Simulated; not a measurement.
Start of a relaxation of (GaAs)5/(InP)13 zinc blende (110) superlattice on GaAs (the substrate's cell is 0.1 % off cubic on its mesh, so the two in-plane strains differ):

```xyz
36
Lattice="4.0642 0.0000 0.0000 0.0000 5.7418 0.0000 0.0000 0.0000 38.2177" Properties=species:S:1:pos:R:3 pbc="T T T"
Ga     0.0000     0.0000     0.0000
As     2.0321     1.4354     0.0000
Ga     2.0321     2.8709     2.0321
As     0.0000     4.3063     2.0321
Ga     0.0000     0.0000     4.0642
As     2.0321     1.4354     4.0642
Ga     2.0321     2.8709     6.0963
As     0.0000     4.3063     6.0963
Ga     0.0000     0.0000     8.1283
As     2.0321     1.4354     8.1283
In     2.0321     2.8709    10.2235
P      0.0000     4.3063    10.2235
In     0.0000     0.0000    12.3817
P      2.0321     1.4354    12.3817
In     2.0321     2.8709    14.5400
P      0.0000     4.3063    14.5400
In     0.0000     0.0000    16.6983
P      2.0321     1.4354    16.6983
In     2.0321     2.8709    18.8565
P      0.0000     4.3063    18.8565
In     0.0000     0.0000    21.0148
P      2.0321     1.4354    21.0148
In     2.0321     2.8709    23.1730
P      0.0000     4.3063    23.1730
In     0.0000     0.0000    25.3313
P      2.0321     1.4354    25.3313
In     2.0321     2.8709    27.4895
P      0.0000     4.3063    27.4895
In     0.0000     0.0000    29.6478
P      2.0321     1.4354    29.6478
In     2.0321     2.8709    31.8060
P      0.0000     4.3063    31.8060
In     0.0000     0.0000    33.9643
P      2.0321     1.4354    33.9643
In     2.0321     2.8709    36.1225
P      0.0000     4.3063    36.1225
```

All values below come from PBE (plane waves to 420 eV, PAW). No spin–orbit coupling. Its k-point mesh 8×6×1, Fermi–Dirac width 0.01 eV.

Held fixed: cell quantities a, b, angles; free forces relaxed under 0.02 eV/Å.

Problem. What does it relax into, and how much energy is released?

Solution. The energy falls by 0.489 eV, and the end has space group Pmm2, which the start had and the run cannot lower.

```xyz
36
Lattice="4.0642 0.0000 0.0000 0.0000 5.7418 0.0000 0.0000 0.0000 38.2566" Properties=species:S:1:pos:R:3 pbc="T T T"
Ga     0.0000    -0.1127    -0.0012
As     2.0321     1.2996     0.0453
Ga     2.0321     2.7481     2.0484
As     0.0000     4.1790     2.0280
Ga     0.0000    -0.1240     4.0683
As     2.0321     1.3092     4.0683
Ga     2.0321     2.7481     6.0882
As     0.0000     4.1790     6.1086
Ga     0.0000    -0.1127     8.1379
As     2.0321     1.2996     8.0913
In     2.0321     2.8690    10.2245
P      0.0000     4.3868    10.1706
In     0.0000     0.0117    12.3506
P      2.0321     1.5177    12.3917
In     2.0321     2.8875    14.5503
P      0.0000     4.3914    14.5262
In     0.0000     0.0146    16.6963
P      2.0321     1.5177    16.7095
In     2.0321     2.8877    18.8709
P      0.0000     4.3909    18.8647
In     0.0000     0.0163    21.0308
P      2.0321     1.5193    21.0336
In     2.0321     2.8880    23.1966
P      0.0000     4.3912    23.1966
In     0.0000     0.0163    25.3624
P      2.0321     1.5193    25.3596
In     2.0321     2.8877    27.5223
P      0.0000     4.3909    27.5286
In     0.0000     0.0146    29.6970
P      2.0321     1.5177    29.6838
In     2.0321     2.8875    31.8430
P      0.0000     4.3914    31.8671
In     0.0000     0.0117    34.0427
P      2.0321     1.5177    34.0016
In     2.0321     2.8690    36.1688
P      0.0000     4.3868    36.2226
```
